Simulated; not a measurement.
Worked example: self-consistent single point of CoS₂ (Pa-3, 12 atoms in the cell) in the unnamed code.

Method: LDA (PW92), default PAW files made with PBE (plane waves; the unnamed code).

The change in words: lattice scaled by 0.97; basis.ecutwfc: 30.9 Ry → 18.4 Ry. Reference geometry:
```yaml
crystal:
  lattice:
    - [5.45099, 0.00000, 0.00000]
    - [0.00000, 5.45099, 0.00000]
    - [0.00000, 0.00000, 5.45099]
  atoms:
    - { symbol: Co, position: [0.00000, 0.00000, 0.00000], spin: 3.0 }
    - { symbol: Co, position: [0.50000, 0.00000, 0.50000], spin: 3.0 }
    - { symbol: Co, position: [0.50000, 0.50000, 0.00000], spin: 3.0 }
    - { symbol: Co, position: [0.00000, 0.50000, 0.50000], spin: 3.0 }
    - { symbol: S, position: [0.38987, 0.38987, 0.38987] }
    - { symbol: S, position: [0.11013, 0.61013, 0.88987] }
    - { symbol: S, position: [0.88987, 0.11013, 0.61013] }
    - { symbol: S, position: [0.61013, 0.88987, 0.11013] }
    - { symbol: S, position: [0.61013, 0.61013, 0.61013] }
    - { symbol: S, position: [0.88987, 0.38987, 0.11013] }
    - { symbol: S, position: [0.11013, 0.88987, 0.38987] }
    - { symbol: S, position: [0.38987, 0.11013, 0.88987] }
```
(The spins are starting values, not results.)

Reference input (self-consistent single point, DFT, LDA (PW92), plane waves, default PAW files made with PBE): basis.ecutwfc = 30.9 Ry; kpoints.mp_grid.grid = 4 4 4; hamiltonian.xc = lda; hamiltonian.pseudopotentials = {kind: paw} (the program's default PAW files); magnetization.spin_polarized = true; scf.occupations.method = gaussian; scf.occupations.width = 0.0147 Ry. This run's input differs from it in these lines:

Unnamed-code input:
```diff
@@ -2,5 +2,5 @@
   lattice:
-    - [5.450992, 0.000000, 0.000000]
-    - [0.000000, 5.450992, 0.000000]
-    - [0.000000, 0.000000, 5.450992]
+    - [5.287462, 0.000000, 0.000000]
+    - [0.000000, 5.287462, 0.000000]
+    - [0.000000, 0.000000, 5.287462]
   atoms:
@@ -19,3 +19,3 @@
 basis:
-  ecutwfc: 30.9 Ry
+  ecutwfc: 18.4 Ry
 kpoints:
```

Output (repeated stretches shortened):

```
SCF iter   1: F=—  HF=-27194.540204 eV  |F-HF|=—  |Δ(HF+E_count)|=         —  Δρ=1.75e-1 (↑1.75e-1 ↓1.28e-1)  dr2=5.55e0  dr2_m=2.87e1  M=3.827 μB ∫|m|=4.148 μB  β_m=0.30  ethr=3.10e-3  ⟨swp⟩=6.0  Hψ=6458  notcnv=0
Mixer restart at iter 1: flushing history
all-band conjugate gradients solve this SCF's bands
preconditioner: auto → Kerker (q_TF=auto, 2.620 Å⁻¹)
spin=Collinear: Kerker preconditioning applied to the charge; magnetization (m = ρ↑ − ρ↓) channel mixes plain (no charge-response kernel on spin).
   [... lines left out ...]
SCF iter  12: F=—  HF=-27196.464736 eV  |F-HF|=—  |Δ(HF+E_count)|=   1.10e-7  Δρ=1.97e-6 (↑5.65e-7 ↓1.97e-6)  dr2=7.14e-9  dr2_m=9.39e-10  M=1.272 μB ∫|m|=1.321 μB  β_m=0.98  ethr=6.99e-10  ⟨swp⟩=1.5  Hψ=2003  notcnv=0  defer=198
SCF iter  13: F=-27196.464736 eV  HF=-27196.464736 eV  |F-HF|=2.79e-8  |Δ(HF+E_count)|=   7.11e-9  Δρ=3.10e-6 (↑2.06e-6 ↓3.10e-6)  dr2=3.21e-8  dr2_m=3.90e-10  M=1.272 μB ∫|m|=1.321 μB  ethr=6.15e-12  ⟨swp⟩=7.5  Hψ=7043  notcnv=0
SCF 1 converged in 13 iterations: F = -27196.464736 eV  dr2 = 3.21e-8
Magnetization: 1.2720 μB (58.6360 up, 57.3640 down)
Absolute magnetization: 1.3214 μB (∫|ρ↑−ρ↓|, with the PAW one-centre terms)
Spin contamination: 0.0076 ħ² per cell (⟨S²⟩ above its minimum at these occupations)
Per-site moments (μB) at R_I (Å): [(0.26665735014155045, 0.9156784282452584), (0.2666573501415501, 0.9156784282452584), (0.26665735014155023, 0.9156784282452584), (0.2666573501415501, 0.9156784282452584), (0.01600408135814708, 0.8320845809491), [...]
Free energy (F): -27196.464736 eV
Internal energy: -27196.258906 eV  (E = F + TS)
E sigma→0 (E₀):  -27196.361821 eV
Entropy (-TS):   -0.205830 eV (-17.153 meV/atom)
Fermi energy:    14.525943 eV
--- Forces (eV/Å), atoms counted from 1 ---
  atom   1  Co     0.00000000    -0.00000000    -0.00000000
   [... lines left out ...]
  atom  12  S     -0.72755362     0.72755362    -0.72755362
--- Stress (GPa, compression-positive) ---
        9.338153      -0.000000       0.000000
        0.000000       9.338153       0.000000
        0.000000       0.000000       9.338153
  P = ⅓ Tr σ = 9.3382 GPa (93.382 kbar)
  The stress holds the Pulay correction. Without it, at fixed plane waves, as pw.x and ABINIT print it: P = -97.5250 GPa
```

The run converged in 13 iterations. Against the reference run the free energy rises by 1.45 eV/atom, the pressure goes from -6.31 to 9.34 GPa, the largest force goes from 0.804 to 1.260 eV/Å and the size of the net moment goes from 0.20 to 0.11 μB/atom.

The starting cell comes from a database of published, mostly measured structures (it also holds non-ambient and calculated ones), without a prior relaxation at this level. Its lattice was rescaled by a random factor within 2.5 % of one. For this run, on top of that: lattice scaled by 0.97. The moments shrank to a small part of their start, a low-spin state that need not be the lowest. Forces in this geometry exceed 1 eV/Å. The unnamed code's pressure includes its estimate of the finite-basis (Pulay) stress. Without the estimate this run gives -97.53 GPa. The cutoff lies below the one recommended for these files, and most of the rise in energy comes from this smaller basis, not from the compression. The changes in pressure, force and moment also mix both effects.
